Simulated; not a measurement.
## AlNi: magnetic orders

The reference is AlNi in the CsCl type structure (space group Pm-3m, No. 221; a = 2.893 Å; non-magnetic).

Each order is relaxed in cell and atoms; arrows give the starting signs on the magnetic atoms.

Level of theory: PBE, spin-orbit coupling left out.

Notes on the quantities. space group: of the atoms, moments ignored.

| change | shortest interatomic distance | space group |
|---|---|---|
| base | 2.505 Å | Pm-3m (No. 221) |
| non-magnetic | 2.505 Å | Pm-3m (No. 221) |
| ↑↓ start, q = (0, 0, 1/2), 4 atoms | 2.505 Å | Pm-3m (No. 221) |
| ↑↓ start, q = (0, 1/2, 1/2), 4 atoms | 2.506 Å | Pm-3m (No. 221) |
| ↑↓ start, q = (1/2, 1/2, 1/2), 4 atoms | 2.505 Å | Pm-3m (No. 221) |

No phonon test of stability was made. Starting moments died away, wholly or in part, for the base, ↑↓ start, q = (0, 0, 1/2), 4 atoms, ↑↓ start, q = (0, 1/2, 1/2), 4 atoms and ↑↓ start, q = (1/2, 1/2, 1/2), 4 atoms; another magnetic solution may exist. The final runs are not spin-polarised, so all rows describe the same non-magnetic crystal, and the differences between them are residue of the relaxation.
